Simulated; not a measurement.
GaAs under load (space group R3m), PBE with spin-orbit coupling, rigid bands. Condition of this run: biaxial stress in (111) of 1.2 GPa (compression positive) (the target of the relaxation). Band gap 0.44 eV, N_c = 1.73e17 cm⁻³ and N_v = 5.50e18 cm⁻³ at 300 K, direction-averaged conductivity masses of 0.0398 mₑ (electrons) and 0.354 mₑ (holes). Take k_BT = 0.02585 eV.

**Question.** Find the intrinsic carrier density and the intrinsic Fermi level.

**Answer.** n_i = √(N_c N_v) exp(−E_g/2k_BT) = 9.75e17 × exp(−8.51) = 2.0e14 cm⁻³. The level lies (k_BT/2) ln(N_v/N_c) = 45 meV from mid-gap (positive towards the conduction band). Each 0.1 eV added to the gap lowers n_i by a factor of 6.9.

**Question.** What thermal injection velocity √(2k_BT/πm) limits a ballistic channel?

**Answer.** 2.70e7 cm/s for electrons and 9.04e6 cm/s for holes, a ratio of √(m_h/m_e) = 2.98, for dilute carriers.

Rigid bands with the computed gap. PBE makes the gap of GaAs far too small, so this n_i is orders of magnitude above that of the real material; the electron mass is also too light. Masses take one relaxation time for all states. Geometry: cell and atoms relaxed with PBEsol.
